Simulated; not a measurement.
Step 1 of the relaxation of W vacancy + In on the W site in bcc W, charge 0: positions (Å) and forces (eV/Å). All values below come from PBE, PAW (plane waves to 420 eV). 4×4×4 shifted k-points, no spin polarisation. The relaxation began from host sites. No random moves were made, so the site's symmetry is held.

```
53
Lattice="9.5529 0.0000 0.0000 0.0000 9.5529 0.0000 0.0000 0.0000 9.5529" Properties=species:S:1:pos:R:3:forces:R:3 pbc="T T T"
In     1.5921     1.5921     1.5921   -1.0644   -1.0644   -1.0644
W      0.0000     0.0000     3.1843   -0.9265   -0.9265    0.6269
W      1.5921     1.5921     4.7764    0.0437    0.0437   -0.2362
W      0.0000     0.0000     6.3686   -0.0476   -0.0476    0.4700
W      1.5921     1.5921     7.9607   -0.1911   -0.1911    0.2727
W      0.0000     3.1843     0.0000   -0.9265    0.6269   -0.9265
W      1.5921     4.7764     1.5921    0.0437   -0.2362    0.0437
W      0.0000     3.1843     3.1843   -0.7261    0.6070    0.6070
W      1.5921     4.7764     4.7764   -0.0564    0.0097    0.0097
W      0.0000     3.1843     6.3686   -0.0410   -0.0356    0.0257
W      1.5921     4.7764     7.9607    0.0356    0.0175    0.0135
W      0.0000     6.3686     0.0000   -0.0476    0.4700   -0.0476
W      1.5921     7.9607     1.5921   -0.1911    0.2727   -0.1911
W      0.0000     6.3686     3.1843   -0.0410    0.0257   -0.0356
W      1.5921     7.9607     4.7764    0.0356    0.0135    0.0175
W      0.0000     6.3686     6.3686    0.0029    0.0520    0.0520
W      1.5921     7.9607     7.9607   -0.2693    0.3558    0.3558
W      3.1843     0.0000     0.0000    0.6269   -0.9265   -0.9265
W      4.7764     1.5921     1.5921   -0.2362    0.0437    0.0437
W      3.1843     0.0000     3.1843    0.6070   -0.7261    0.6070
W      4.7764     1.5921     4.7764    0.0097   -0.0564    0.0097
W      3.1843     0.0000     6.3686   -0.0356   -0.0410    0.0257
W      4.7764     1.5921     7.9607    0.0175    0.0356    0.0135
W      3.1843     3.1843     0.0000    0.6070    0.6070   -0.7261
W      4.7764     4.7764     1.5921    0.0097    0.0097   -0.0564
W      3.1843     3.1843     3.1843    0.9346    0.9346    0.9346
W      4.7764     4.7764     4.7764   -0.0413   -0.0413   -0.0413
W      3.1843     3.1843     6.3686   -0.0792   -0.0792    0.1532
W      4.7764     4.7764     7.9607    0.0333    0.0333    0.0439
W      3.1843     6.3686     0.0000   -0.0356    0.0257   -0.0410
W      4.7764     7.9607     1.5921    0.0175    0.0135    0.0356
W      3.1843     6.3686     3.1843   -0.0792    0.1532   -0.0792
W      4.7764     7.9607     4.7764    0.0333    0.0439    0.0333
W      3.1843     6.3686     6.3686   -0.0533   -0.0024   -0.0024
W      4.7764     7.9607     7.9607   -0.1012    0.0241    0.0241
W      6.3686     0.0000     0.0000    0.4700   -0.0476   -0.0476
W      7.9607     1.5921     1.5921    0.2727   -0.1911   -0.1911
W      6.3686     0.0000     3.1843    0.0257   -0.0410   -0.0356
W      7.9607     1.5921     4.7764    0.0135    0.0356    0.0175
W      6.3686     0.0000     6.3686    0.0520    0.0029    0.0520
W      7.9607     1.5921     7.9607    0.3558   -0.2693    0.3558
W      6.3686     3.1843     0.0000    0.0257   -0.0356   -0.0410
W      7.9607     4.7764     1.5921    0.0135    0.0175    0.0356
W      6.3686     3.1843     3.1843    0.1532   -0.0792   -0.0792
W      7.9607     4.7764     4.7764    0.0439    0.0333    0.0333
W      6.3686     3.1843     6.3686   -0.0024   -0.0533   -0.0024
W      7.9607     4.7764     7.9607    0.0241   -0.1012    0.0241
W      6.3686     6.3686     0.0000    0.0520    0.0520    0.0029
W      7.9607     7.9607     1.5921    0.3558    0.3558   -0.2693
W      6.3686     6.3686     3.1843   -0.0024   -0.0024   -0.0533
W      7.9607     7.9607     4.7764    0.0241    0.0241   -0.1012
W      6.3686     6.3686     6.3686    0.0907    0.0907    0.0907
W      7.9607     7.9607     7.9607    0.1644    0.1644    0.1644
```

The cell's energy here lies 0.59 eV above the relaxed end, reached after 7 steps.
